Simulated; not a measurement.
The reference is YN in the rock salt structure (space group Fm-3m, No. 225).

```
YN
1.0
    0.00000     2.44784     2.44784
    2.44784     0.00000     2.44784
    2.44784     2.44784     0.00000
Y N
1 1
Direct
  0.00000   0.00000   0.00000
  0.50000   0.50000   0.50000
```

Cartesian axes are those of the cell as printed.

The values are results of DFT with r2SCAN, PAW potentials and a 500 eV plane-wave cutoff, scalar-relativistic without spin-orbit coupling, not measurements.

Base values:

```
Property                               Value
---------------------  ---------------------
Valley order           X along ⟨100⟩ 0.58 eV
Valence-band top at Γ    0.00, 0.00, 0.00 eV
```

Modification: uniaxial strain ε_zz = +1.00 %, all other strain components held at zero; the atoms relax in the strained cell.

**Question.** Predict the new valley order.

**Answer.** The valley order (the lowest conduction-band minima on the path, energy above the VBM, named in the base's zone) becomes X along [100] 0.58 eV; X along [001] 0.60 eV (base: X along ⟨100⟩ 0.58 eV).

**Question.** What does the calculation give for the energy relative to the base after the change?

**Answer.** The energy grows by 1.5 meV/atom.

**Question.** Predict the new stress.

**Answer.** The stress (xx, yy, zz, yz, xz, xy; compression positive) comes out as (-0.85, -0.85, -3.15, 0.00, 0.00, 0.00) GPa.

**Question.** Predict the new valence-band top at Γ.

**Answer.** The valence-band top at Γ (three highest levels, from the VBM) goes from 0.00, 0.00, 0.00 eV to 0.00, 0.00, -0.04 eV.

The levels and masses belong to the bands next to the band gap. No phonon test of stability was made.
